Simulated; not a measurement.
Step 2 of the relaxation of Cu interstitial in alpha quartz, charge 0: positions (Å) and forces (eV/Å). All values below come from PBE, PAW (plane waves to 420 eV). 2×2×2 Γ-centred k-points, spin-polarised from a moment of 1 μB. The relaxation began from the geometry relaxed at the charge before, with small random moves. Other starts of this defect can end lower.

```
73
Lattice="10.0423 0.0000 0.0000 -5.0211 8.6968 0.0000 0.0000 0.0000 11.0190" Properties=species:S:1:pos:R:3:forces:R:3 pbc="T T T"
Si    -1.1729     2.1090     1.7697   -0.0168   -0.1862    0.1603
Si     2.2230     0.0155     3.6407    0.2793   -1.1145   -0.2077
Si     1.3375     2.3342    -0.0485    0.1636   -0.0337    0.1296
O     -1.0216     3.2738     2.8866    0.0216    0.0112   -0.0749
O      0.2412     1.8082     1.0286   -0.1289    0.0325   -0.0019
O      1.3606     1.0861     4.4396   -0.6767    0.3948    0.3228
O      0.8051     3.6332     4.8263    0.0712   -0.0711   -0.0142
O      3.2021     0.6584     2.5241    0.3565    1.0953   -0.8681
O      2.7489     2.5910     0.7260   -0.2163    0.2213   -0.3124
Si    -1.1626     2.1229     7.4115   -0.3857    0.1432   -0.2044
Si     2.4490     0.0491     9.1651    0.0971   -0.1244   -0.1831
Si     1.3083     2.2676     5.5675    0.4123    0.5016   -0.7919
O     -1.0836     3.2594     8.5728   -0.0607   -0.1746   -0.0176
O      0.2969     1.8618     6.7486   -0.1698   -0.2384    0.4672
O      1.5140     1.2134     9.8055   -0.0567    0.0531   -0.0243
O      0.8674     3.7481    10.3247    0.0796   -0.0506    0.0671
O      3.4482     0.6838     8.0274   -0.3659   -0.2216    0.2747
O      2.8210     2.4977     6.1301   -0.1351    0.0768    0.4747
Si    -3.7704     6.4229     1.7885    0.2095    0.3551    0.2868
Si    -0.1002     4.3487     3.6749    0.0174   -0.0042    0.2479
Si    -1.2033     6.6851     0.0312   -0.0494    0.1387    0.2134
O     -3.7332     7.5609     2.9723   -0.0650    0.1059   -0.0796
O     -2.2817     6.2220     1.1624   -0.0521   -0.0314   -0.0763
O     -1.1230     5.3947     4.3877   -0.0044   -0.0168   -0.0205
O     -1.7811     7.9233     4.7220   -0.4704   -0.2980    0.3097
O      0.8704     5.1165     2.6166   -0.0144   -0.0814    0.0326
O      0.2314     6.9466     0.7606   -0.1011    0.0108   -0.1556
Si    -3.7432     6.4218     7.4154    0.2385   -0.1829   -0.1262
Si    -0.1288     4.3983     9.2190    0.0071    0.3366   -0.1474
Si    -1.2899     6.5467     5.5145    0.0306   -0.2630   -0.0450
O     -3.5364     7.6228     8.4842    0.0045    0.1934    0.1338
O     -2.3430     6.0873     6.6498   -0.0532    0.0226    0.0719
O     -1.0724     5.5146     9.9334    0.0609   -0.1475   -0.1324
O     -1.6661     8.0717    10.3333    0.0580   -0.0944    0.0956
O      0.7595     5.0718     8.0282    0.0007   -0.2358    0.3047
O      0.1428     6.8796     6.2170   -0.0763    0.1086   -0.0874
Si     3.7814     2.0865     1.8561    0.4615   -1.3966    0.2477
Si     7.5682     0.0127     3.6462   -0.8149    0.9751    1.1174
Si     6.2655     2.2520     0.0295    0.2823   -0.0048   -0.1902
O      3.9511     3.2058     3.0179   -0.3730   -0.3764   -0.3090
O      5.2353     1.7099     1.1582   -0.7957    0.2326    0.5110
O      6.5715     1.1770     4.4294    0.9867   -0.4632   -0.5365
O      5.9367     3.7103     4.7263    0.3349    0.3304    0.2754
O      8.4592     0.7277     2.5388    0.4737    0.2649   -0.5883
O      7.7239     2.5350     0.7043   -0.0592    0.0264   -0.1119
Si     3.8399     2.1008     7.3504    1.2991   -0.2881   -1.3738
Si     7.3651     0.0335     9.1641   -0.1618    0.1257   -0.2665
Si     6.4456     2.4251     5.5378   -0.4744   -1.0110    0.1362
O      3.9136     3.2675     8.4548   -0.1083    0.3432    0.4045
O      5.3608     1.8946     6.6464   -0.7757    0.4290    0.6364
O      6.3957     1.1255     9.8765    0.0536    0.0534    0.0196
O      5.7321     3.6440    10.3932    0.0554   -0.0586    0.1068
O      8.3090     0.7406     8.0347    0.0733   -0.0950    0.1449
O      7.8773     2.6542     6.2254    0.5164    0.2114    0.2752
Si     1.3205     6.4758     1.8612    0.2235    0.4736    0.5211
Si     4.9126     4.3295     3.6497   -0.2070    1.1887    0.0003
Si     3.7874     6.6590    -0.0276    0.0093   -0.0064    0.3102
O      1.4847     7.6937     2.9903   -0.3305   -0.9711   -0.7894
O      2.7656     6.2184     1.1677    0.0089   -0.0035   -0.1422
O      3.9577     5.4302     4.4046    0.2339   -0.1044   -0.1412
O      3.4213     8.0188     4.8065    0.2748   -0.2817    0.1704
O      5.7769     5.0305     2.4517   -0.1360   -0.2286    0.0830
O      5.2568     6.9228     0.6207   -0.0675   -0.0257   -0.1314
Si     1.2590     6.4424     7.3286   -0.1045    0.0959   -0.1759
Si     4.8440     4.3521     9.2370    0.0660    0.0700   -0.2979
Si     3.8156     6.6040     5.5251    0.0586   -0.0220   -0.2782
O      1.3977     7.6312     8.4259    0.0636   -0.0423    0.0990
O      2.6638     6.1538     6.5739    0.0050   -0.0102    0.1669
O      3.8614     5.4674     9.8909   -0.0595   -0.0529   -0.0680
O      3.2841     8.0295    10.2861    0.0902   -0.0134    0.0414
O      5.8443     5.0519     8.1557   -0.0719   -0.0253    0.1438
O      5.2122     6.8705     6.3041   -0.1531    0.0801   -0.0426
Cu     4.8608     0.2609     4.5707    0.1118    0.3492    0.0091
```

The cell's energy here lies 0.73 eV above the relaxed end, reached after 11 steps.
